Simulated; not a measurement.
The parent structure is Ca(OH)$_{2}$ (space group P-3m1, No. 164; layered).

```xyz
5
Lattice="3.5612 0.0000 0.0000 -1.7806 3.0841 0.0000 0.0000 0.0000 4.7677" Properties=species:S:1:pos:R:3 pbc="T T T"
Ca     0.0000     0.0000     0.0000
H      1.7806     1.0280     2.6539
H      0.0000     2.0560     2.1138
O      1.7806     1.0280     3.6291
O      0.0000     2.0560     1.1386
```

Levels (PAW): PBEsol (420 eV, scalar-relativistic without spin-orbit coupling); HSE06 (420 eV, spin-orbit coupling left out).

Its gap is 4.19 eV with PBEsol and 6.11 eV with HSE06.

Now apply this change: cell and atoms relaxed at a pressure of 3 GPa.

With PBEsol the gap becomes 4.46 eV.

### Question
If the HSE06 correction stayed the same, what would the HSE06 gap be, and what does the HSE06 run give?

### Answer
A rigid correction of +1.92 eV gives 6.38 eV. The HSE06 run gives 6.40 eV, so the two effects roughly add.

Single points use the geometry relaxed with PBEsol. Load acts through the strain it causes; cell and atoms are relaxed under it. Stability against distortions was not tested. No dispersion term is included in the PBEsol runs.
